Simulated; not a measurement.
Consider this model of amorphous Hf22O50 on hcp Ti (0001). Atoms 1 to 48 are the crystal's; the lateral cell is the crystal's, and c was relaxed. No test for moments was run.

```xyz
120
Lattice="8.8159 0.0000 0.0000 0.0000 10.1797 0.0000 0.0000 0.0000 19.8717" Properties=species:S:1:pos:R:3 pbc="T T T"
Ti     1.1354     1.1193     0.4021
Ti     8.2214     3.6729     0.3943
Ti     1.2364     5.7656    19.8174
Ti     8.5789     8.8010     0.5291
Ti     3.9605     1.0272     0.3953
Ti     2.6291     3.4644     0.6104
Ti     4.1070     6.1631     0.8590
Ti     2.6081     8.6848     0.0941
Ti     7.1471     1.0296     0.2882
Ti     5.5045     3.6101     0.3886
Ti     6.6848     6.0695     0.1149
Ti     5.6403     8.6725     0.5199
Ti     8.6133     1.9400     2.6607
Ti     1.1576     4.5294     2.5709
Ti     8.5659     6.8552     2.4319
Ti     1.3660     9.5732     2.6635
Ti     2.6255     1.8816     2.8602
Ti     4.1093     4.3552     2.8162
Ti     2.5380     7.0805     2.8155
Ti     4.2269     9.4139     2.6888
Ti     5.7445     1.9976     2.6361
Ti     6.9231     4.6084     2.7191
Ti     5.8192     7.1111     2.8683
Ti     7.1341     9.6768     2.7663
Ti     1.0133     0.9999     5.0677
Ti     8.5516     3.6145     5.0325
Ti     1.1488     6.1865     4.9908
Ti     8.7603     8.6353     5.1031
Ti     4.3600     1.0439     4.8845
Ti     2.5220     3.7514     5.0085
Ti     4.2367     6.2970     5.1224
Ti     2.7079     8.9365     5.0577
Ti     7.1138     1.2241     5.0906
Ti     5.5212     3.6884     5.1051
Ti     7.1487     6.2903     5.3163
Ti     5.6657     8.6215     5.2449
Ti     8.7588     2.0647     7.4068
Ti     1.1980     4.6915     7.2879
Ti     8.7656     7.1740     7.6426
Ti     1.4085     9.7409     7.5538
Ti     2.8997     1.8758     6.8988
Ti     4.0045     4.5069     7.2254
Ti     2.7029     7.2255     7.2962
Ti     4.2569     9.6691     7.2493
Ti     5.6585     1.9727     7.2749
Ti     7.1872     4.4260     7.3825
Ti     5.6630     6.7411     7.7719
Ti     7.2656     9.6131     7.2462
Hf     1.6251     7.7675    16.1198
Hf     3.8679     4.6593    15.5951
Hf     8.6318     1.1331    15.4029
Hf     6.7379     8.1247    13.9791
Hf     0.8896     6.1022    13.3699
Hf     7.6828     5.6387    16.7898
Hf     6.3971     2.6102    17.3202
Hf     3.6281     8.8280    13.7285
Hf     3.9326     5.2134    12.3837
Hf     4.9656     1.6395    14.2211
Hf     4.5519     9.6085    10.2114
Hf     3.2521     0.3258    17.3429
Hf     2.3308     2.8523     9.5552
Hf     1.7718     7.7251    10.2358
Hf     1.1347     3.0746    17.8092
Hf     4.3832     7.2993    17.9950
Hf     5.5222     3.9055     9.8680
Hf     7.1044     8.8692    17.1007
Hf     8.1082     2.6721    12.5538
Hf     1.7701     0.5159    11.8874
Hf     7.3079     1.0452     9.9566
Hf     6.9656     6.8079    10.6707
O      5.8194     4.4638    16.4282
O      6.9864     2.7227     8.6770
O      3.3578     0.7353    13.3092
O      4.1699     2.8197     8.5067
O      6.2891     9.9925    11.2015
O      5.7155     0.2870     8.6116
O      4.8941     7.2073    13.3728
O      8.1881     9.3059    15.1355
O      8.7250     7.0588     9.6746
O      0.1749     4.9865    18.3427
O      2.5629     3.7163    16.5596
O      8.7793     7.6599    17.3199
O      8.5926     0.2947     8.5536
O      6.4437     6.7651    18.1129
O      7.8842     7.1762    12.5790
O      4.6677     1.7695    16.1810
O      7.1365     9.3303    19.1414
O      0.3461     6.0557    15.3412
O      2.6287     2.0135    18.9387
O      2.9406     9.3619    15.5938
O      2.2242     6.2542    11.6273
O      4.5650     3.6417    13.8135
O      3.2743     6.4975    16.3820
O      0.7480     9.2297    11.0676
O      6.9936     1.9948    14.1585
O      1.7809     7.8925    13.9922
O      2.8239     6.6935    19.2860
O      3.6467     3.8459    10.9411
O      7.1882     0.7534    16.8292
O      8.2567     3.1925    16.4370
O      6.5654     2.6136    11.2312
O      5.0648     9.0709    17.2664
O      8.4728     2.0502    18.9835
O      2.6589     5.2445    14.0003
O      3.0888     1.0797    10.4626
O      6.6334     7.1869    15.6706
O      6.7344     5.4363     9.1352
O      0.6409     1.3711    13.5011
O      0.6457     3.6063     8.7508
O      2.4707     8.6841    17.9061
O      5.5071     9.7237    14.1672
O      3.2385     8.8839    11.6591
O      5.7570     5.3415    11.4588
O      5.4836     1.9455    19.0127
O      0.3808     1.8357    10.9397
O      1.3896     1.1563    16.6890
O      5.5259     7.7993     9.7293
O      5.6005     0.2955     1.4914
O      3.0856     8.7158     8.8276
O      8.7707     4.4457    12.7306
```

Calculation: PBE, scalar-relativistic without spin-orbit coupling (plane waves to 420 eV, PAW).

The film was packed at random, melted and quenched on the CHGNet potential while the crystal's atoms were held, annealed with the faces free, and all was then relaxed with DFT. O atoms were pushed apart under 1.9 Å during the dynamics, to hinder bonds among them. The hot cell started wider than the set density and was brought back towards it in steps. It is the lowest in DFT energy of 8 quenches. It is a model cell: composition and starting density were chosen by hand. No dispersion term was used.

Bonds are counted up to Ti-Ti 3.12 Å, Ti-Hf 3.23 Å, Ti-O 2.52 Å, Hf-Hf 3.34 Å, Hf-O 2.76 Å, O-O 1.58 Å. Two cations that share two anions don't count as bonded, nor two that share one unless they lie closer than Ti-Ti 3.04 Å, Ti-Hf 3.15 Å, Hf-Hf 3.25 Å.

Question: Which bonds join crystal and film, and how many per nm² of interface (two interfaces a cell)?

Answer: Ti-O: 46 (25.6 per nm²), Ti-Hf: 8 (4.5 per nm²).

Question: Give the coordination and bond lengths of the film's atoms.

Answer: 
```json
{
  "Mean coordination of Hf by anions": "5.73 (8 with 5, 12 with 6, 2 with 7); 8 close contacts or bonds to cations besides",
  "Mean coordination of O": "3.44 (4 with 2, 28 with 3, 11 with 4, 6 with 5, 1 with 6)",
  "Mean Hf-O bond": "2.142 Å (spread 0.126 Å, 126 counted)",
  "Bond angle at Hf": "mean 102.7°, spread 29.3°",
  "Bond angle at O": "mean 111.3°, spread 25.1°"
}
```
